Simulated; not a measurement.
**Cd(GaTe2)2: stress against strain**

Cd(GaTe2)2 (I-4, 31.381 Å³/atom and stress up to 0.01 GPa in the relaxed cell, c along z) under a strain ε along a (axis x), the other axes held. PBEsol in a plane-wave DFT program (PAW, default set), 420 eV, 8×8×8 Γ-centred mesh, Fermi-Dirac smearing 0.05 eV; ions are relaxed, or left where forces stay under 0.02 eV/Å, within the symmetry of each cell. Stress is positive for a compressed cell.

Here s stands for strain and y for stress xx.

| strain (%) | stress xx (GPa) |
|---|---|
| -1.50 | 0.69 |
| -0.75 | 0.33 |
| 0.00 | 0.00 |
| 0.75 | -0.33 |
| 1.50 | -0.65 |
| 2.25 | ? |

Taking a straight line for y over the 5 complete rows: Means: s 0, y 0.008. About the means, the sum of products is -2.5050 and the sum of squares of s is 5.6250; the slope is their ratio. Least squares gives y = 0.008 - 0.4453·s. Residuals (row less fit): 0.014, -0.012, -0.008, -0.004, 0.010; standard error 0.013 (degrees of freedom: 3). The slope gives the elastic constant C11 = 44.5 ± 0.6 GPa (± standard error of the fit, which holds the terms cut off).

Task: Predict the withheld y at s = 2.25 from the fit, and compare with the calculation.

Result: y = 0.008 - 0.4453 × 2.25 = -0.994 GPa. The calculation gives -0.95 GPa, 0.044 GPa above the prediction (2.7 % of the range of y in the table). The row lies outside the fitted rows, so this is an extrapolation. From the scatter of the fitted rows alone, a prediction at this place has a standard error of 0.019 GPa, so the miss is 2.3 times that.

A polynomial of degree 2 through the 7 other runs of the series gives -0.95 there, so most of the miss is curvature that the fit leaves out. The start is a measured cell from the literature; how it stands against other phases or cation orders wasn't checked. Spin-orbit coupling is left out, which can shift these values for the heavy elements here. Rows are the converged runs of the series near zero and its far end; series whose fitted rows scatter by over a few per cent of the range, as at a crossing or softening among them, aren't shown in this form, nor equations of state whose B0' disagrees with the runs' pressures. Most that stay on the fit to the last digits aren't either.
